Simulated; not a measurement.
Abridged output:

```
Relaxation: its limit of steps is 60 (relax.max_steps)
Pseudopotential: P, paw, valence charge 5
Crystal: 4 atoms, lattice volume = 63.435 Å³
Basis set: ecut = 420 eV, 1245 PW (Γ), exchange–correlation on 72×72×54 points (8 copies of the dense FFT grid, shifted against one another)
Bands: 14, of which v1, the nominal top of the filled ones, is band 10 counted from 1 (9 counted from 0)
Symmetry: 8 space group operations
k-points: 448 of 2700
Functional: x = pbesol(κ = 0.804, μ = 0.12345679012345678), c = pbesol(β = 0.046)
SCF iter   1: F=—  HF=-2961.649236 eV  |F-HF|=—  |Δ(HF+E_count)|=         —  Δρ=3.88e-2  dr2=5.65e-1  ethr=3.10e-3  ⟨swp⟩=7.6  Hψ=48909  notcnv=0
SCF iter   2: F=—  HF=-2961.545499 eV  |F-HF|=—  |Δ(HF+E_count)|=   1.04e-1  Δρ=2.30e-2  dr2=2.08e-1  ethr=2.82e-3  ⟨swp⟩=1.0  Hψ=9876  notcnv=0
SCF 1 converged in 7 iterations: F = -2961.487571 eV  dr2 = 6.78e-9
relax step   1: F+E_penalty+E_count = -2961.48757124 eV  Δ(F+E_penalty+E_count) = +0.000e0 eV  max|allowed force component| = 1.688e-4 eV/Å  Δτ_max = 0.0000 Å  P = +0.003 GPa  Ω = 63.435 Å³  (7 SCF iters, dr2 threshold 1.00e-7 eV, accepted)
[... steps on the carried basis left out ...]
relax step   8: F+E_penalty+E_count = -2961.48159826 eV  Δ(F+E_penalty+E_count) = -2.011e-4 eV  max|allowed force component| = 4.684e-4 eV/Å  Δτ_max = 0.0000 Å  P = -0.994 GPa  Ω = 65.284 Å³  stress off target by 1.22e-2 GPa  SCF on the basis re-selected at this cell (its energy is not comparable with the rows above)  (5 SCF iters)
SCF converged after 5 iterations
Free energy (F): -2961.481598 eV
Internal energy: -2961.477651 eV  (E = F + TS)
E sigma→0 (E₀):  -2961.479624 eV
Entropy (-TS):   -0.003948 eV (-0.987 meV/atom)
Fermi energy:    9.459826 eV
  E_disp       = -1.383393  (pairwise vdW)
--- Forces (eV/Å), atoms counted from 1 ---
  atom   1  P      0.00000000    -0.00046837    -0.00009669
  atom   2  P      0.00000000     0.00046837     0.00009669
  atom   3  P      0.00000000    -0.00046837     0.00009669
  atom   4  P      0.00000000     0.00046837    -0.00009669
--- Stress (GPa, compression-positive) ---
       -0.998258       0.000000       0.000000
        0.000000      -0.996712       0.000000
        0.000000       0.000000      -0.987845
  P = ⅓ Tr σ = -0.9943 GPa (-9.943 kbar)
--- Relaxed structure (7 steps of the walk, 7 accepted, 1 SCFs on fresh bases) ---
  cell:  # Å, volume = 65.2842 Å³
    - [1.6726448111985948, -4.994213606924671, 0.0]
    - [1.6726448111985948, 4.994213606924671, 0.0]
    - [0.0, 0.0, 3.9075733097467147]
  atoms:
    - { symbol: P, position: [0.890082504637016, 0.10991749536298395, 0.06059367843559089] }
    - { symbol: P, position: [0.10991749536298395, 0.890082504637016, 0.939406321564409] }
    - { symbol: P, position: [0.39008250463701605, 0.609917495362984, 0.4394063215644091] }
    - { symbol: P, position: [0.609917495362984, 0.39008250463701605, 0.5605936784355908] }
```

What was computed, and what are the main results?

P, 4 atoms in the cell, with PBEsol-D3(BJ), spin-orbit coupling left out, earlier PAW set, from a series relaxed to a target (pressure −1 GPa). The last SCF converged to F = -2961.481598 eV, or -740.3704 eV per atom, at a pressure of -0.99 GPa. The total energy compares only with runs of the same code, potentials and settings.

Load acts through the strain it causes; cell and atoms are relaxed under it. At this level the cell is a metal, its bands overlapping by 0.72 eV, and is too compact: real black phosphorus is a semiconductor with a clearly larger volume. Whether these cells are dynamically stable was not tested. The cell was made from P in the black-P type structure (space group Cmce, No. 64; layered, stacked along the Cartesian y axis) by this change: pressure −1 GPa.

Keys are those of the program.
